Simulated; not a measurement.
# Effect of tensor shear ε_xy = +2.00 % on LiCl

The reference is LiCl in the rock salt structure (space group Fm-3m, No. 225; a = 5.150 Å). Axes: x, y, z lie along the cube axes.

The change: a pure shear with ε_xy = ε_yx = 0.0200, atoms relaxed at fixed cell.

Level of theory: PBE, PAW, cutoff 420 eV, no spin-orbit coupling. Γ-centred 11×11×11 mesh, Fermi–Dirac width 0.05 eV.

| quantity | base | changed | shift |
|---|---|---|---|
| volume per atom | 17.08 Å³ | 17.07 Å³ | -0.01 Å³ |
| space group | Fm-3m (No. 225) | Immm (No. 71) | – |
| shortest interatomic distance | 2.575 Å | 2.575 Å | 0.000 Å |
| energy relative to the base (free energy F) | 0 meV/atom | +2.1 meV/atom | +2.1 meV/atom |
| pressure (mean of the normal stresses, compression positive) | 0.00 GPa | 0.02 GPa | +0.02 GPa |
| band gap | 6.26 eV | 6.13 eV | -0.13 eV |
| gap character | direct at Γ | direct at Γ | – |
| valley order (the lowest conduction-band minima on the path, energy above the VBM, named in the base's zone) | Γ 6.26 eV; L along ⟨111⟩ 6.73 eV | Γ 6.13 eV; L along [1-11] 6.51 eV; L along [111] 6.70 eV; X along [001] 7.60 eV | – |
| stress (xx, yy, zz, yz, xz, xy; compression positive) | – | (0.05, 0.05, -0.03, 0.00, 0.00, -1.00) GPa | – |

Final structure:

```yaml
crystal:
  lattice:
    - [0.05150, 2.57519, 2.57519]
    - [2.57519, 0.05150, 2.57519]
    - [2.62669, 2.62669, 0.00000]
  atoms:
    - { symbol: Li, position: [0.00000, 0.00000, 0.00000] }
    - { symbol: Cl, position: [0.50000, 0.50000, 0.50000] }
```

Cost of the whole job for the changed cell (relaxation, final SCF and bands): around 19 core-seconds (rough).

The cells carry an imposed strain or load. No phonon test of stability was made. k-point labels follow each cell's own Brillouin zone.
